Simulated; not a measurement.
GaAs under load (space group R3m), the program with r2SCAN with spin-orbit coupling, rigid bands. Condition of this run: uniaxial stress along [111] of 3.6 GPa (compression positive) (the target of the relaxation). Band gap 0.85 eV, N_c = 3.66e18 cm⁻³ and N_v = 3.95e18 cm⁻³ at 300 K, conductivity masses, averaged over directions, of 0.154 mₑ (electrons) and 0.221 mₑ (holes). Under this stress both are strongly anisotropic: along [111] electrons are much heavier than across it, and holes much lighter. Take k_BT = 0.02585 eV.

Q: A film of it is 8 nm thick. Estimate the confinement energies in an infinite well, taking the averaged masses as isotropic.

A: ħ²π²/(2m t²) = 0.376 eV·nm²/(m/mₑ × t²) gives 38.2 meV for electrons and 26.6 meV for holes, so the gap would widen to about 0.91 eV. Finite barriers and nonparabolic bands lower this, and with several valleys or bands the heaviest mass along the normal sets the lowest level, not this average.

Q: What thermal injection velocity √(2k_BT/πm) limits a ballistic channel?

A: 1.37e7 cm/s for electrons and 1.14e7 cm/s for holes, a ratio of √(m_h/m_e) = 1.20, for dilute carriers with the averaged masses. The true values depend on the channel's direction.

Q: What built-in voltage has an abrupt junction with N_A = 1e17 and N_D = 1e17 cm⁻³, all dopants ionised?

A: V_bi = E_g/e − (k_BT/e) ln(N_c N_v/(N_A N_D)) = 0.85 − 0.02585 × 7.28 = 0.66 V, for the computed gap.

Rigid bands with the computed gap; masses take one relaxation time for all states. Geometry: cell and atoms relaxed with PBEsol.
